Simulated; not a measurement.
Step 1 of the relaxation of Zr on the Ti site in rock-salt TiC, charge 0: positions (Å) and forces (eV/Å). These are PBE, PAW (plane waves to 420 eV) values and carry that method's errors. 4×4×4 shifted k-points, no spin polarisation. The relaxation began from host sites. No random moves were made, so the site's symmetry is held.

```
64
Lattice="8.6661 0.0000 0.0000 0.0000 8.6661 0.0000 0.0000 0.0000 8.6661" Properties=species:S:1:pos:R:3:forces:R:3 pbc="T T T"
Zr     0.0000     0.0000     0.0000    0.0000    0.0000    0.0000
Ti     0.0000     2.1665     2.1665    0.0000    0.2440    0.2440
Ti     2.1665     0.0000     2.1665    0.2440    0.0000    0.2440
Ti     2.1665     2.1665     0.0000    0.2440    0.2440    0.0000
C      0.0000     0.0000     2.1665    0.0000    0.0000    1.3891
C      0.0000     2.1665     0.0000    0.0000    1.3891    0.0000
C      2.1665     0.0000     0.0000    1.3891    0.0000    0.0000
C      2.1665     2.1665     2.1665    0.0161    0.0161    0.0161
Ti     0.0000     0.0000     4.3330    0.0000    0.0000    0.0000
Ti     0.0000     2.1665     6.4995    0.0000    0.2440   -0.2440
Ti     2.1665     0.0000     6.4995    0.2440    0.0000   -0.2440
Ti     2.1665     2.1665     4.3330   -0.0142   -0.0142    0.0000
C      0.0000     0.0000     6.4995    0.0000    0.0000   -1.3891
C      0.0000     2.1665     4.3330    0.0000   -0.0293    0.0000
C      2.1665     0.0000     4.3330   -0.0293    0.0000    0.0000
C      2.1665     2.1665     6.4995    0.0161    0.0161   -0.0161
Ti     0.0000     4.3330     0.0000    0.0000    0.0000    0.0000
Ti     0.0000     6.4995     2.1665    0.0000   -0.2440    0.2440
Ti     2.1665     4.3330     2.1665   -0.0142    0.0000   -0.0142
Ti     2.1665     6.4995     0.0000    0.2440   -0.2440    0.0000
C      0.0000     4.3330     2.1665    0.0000    0.0000   -0.0293
C      0.0000     6.4995     0.0000    0.0000   -1.3891    0.0000
C      2.1665     4.3330     0.0000   -0.0293    0.0000    0.0000
C      2.1665     6.4995     2.1665    0.0161   -0.0161    0.0161
Ti     0.0000     4.3330     4.3330    0.0000    0.0000    0.0000
Ti     0.0000     6.4995     6.4995    0.0000   -0.2440   -0.2440
Ti     2.1665     4.3330     6.4995   -0.0142    0.0000    0.0142
Ti     2.1665     6.4995     4.3330   -0.0142    0.0142    0.0000
C      0.0000     4.3330     6.4995    0.0000    0.0000    0.0293
C      0.0000     6.4995     4.3330    0.0000    0.0293    0.0000
C      2.1665     4.3330     4.3330   -0.0014    0.0000    0.0000
C      2.1665     6.4995     6.4995    0.0161   -0.0161   -0.0161
Ti     4.3330     0.0000     0.0000    0.0000    0.0000    0.0000
Ti     4.3330     2.1665     2.1665    0.0000   -0.0142   -0.0142
Ti     6.4995     0.0000     2.1665   -0.2440    0.0000    0.2440
Ti     6.4995     2.1665     0.0000   -0.2440    0.2440    0.0000
C      4.3330     0.0000     2.1665    0.0000    0.0000   -0.0293
C      4.3330     2.1665     0.0000    0.0000   -0.0293    0.0000
C      6.4995     0.0000     0.0000   -1.3891    0.0000    0.0000
C      6.4995     2.1665     2.1665   -0.0161    0.0161    0.0161
Ti     4.3330     0.0000     4.3330    0.0000    0.0000    0.0000
Ti     4.3330     2.1665     6.4995    0.0000   -0.0142    0.0142
Ti     6.4995     0.0000     6.4995   -0.2440    0.0000   -0.2440
Ti     6.4995     2.1665     4.3330    0.0142   -0.0142    0.0000
C      4.3330     0.0000     6.4995    0.0000    0.0000    0.0293
C      4.3330     2.1665     4.3330    0.0000   -0.0014    0.0000
C      6.4995     0.0000     4.3330    0.0293    0.0000    0.0000
C      6.4995     2.1665     6.4995   -0.0161    0.0161   -0.0161
Ti     4.3330     4.3330     0.0000    0.0000    0.0000    0.0000
Ti     4.3330     6.4995     2.1665    0.0000    0.0142   -0.0142
Ti     6.4995     4.3330     2.1665    0.0142    0.0000   -0.0142
Ti     6.4995     6.4995     0.0000   -0.2440   -0.2440    0.0000
C      4.3330     4.3330     2.1665    0.0000    0.0000   -0.0014
C      4.3330     6.4995     0.0000    0.0000    0.0293    0.0000
C      6.4995     4.3330     0.0000    0.0293    0.0000    0.0000
C      6.4995     6.4995     2.1665   -0.0161   -0.0161    0.0161
Ti     4.3330     4.3330     4.3330    0.0000    0.0000    0.0000
Ti     4.3330     6.4995     6.4995    0.0000    0.0142    0.0142
Ti     6.4995     4.3330     6.4995    0.0142    0.0000    0.0142
Ti     6.4995     6.4995     4.3330    0.0142    0.0142    0.0000
C      4.3330     4.3330     6.4995    0.0000    0.0000    0.0014
C      4.3330     6.4995     4.3330    0.0000    0.0014    0.0000
C      6.4995     4.3330     4.3330    0.0014    0.0000    0.0000
C      6.4995     6.4995     6.4995   -0.0161   -0.0161   -0.0161
```

The cell's energy here lies 0.30 eV above the relaxed end, reached after 4 steps.
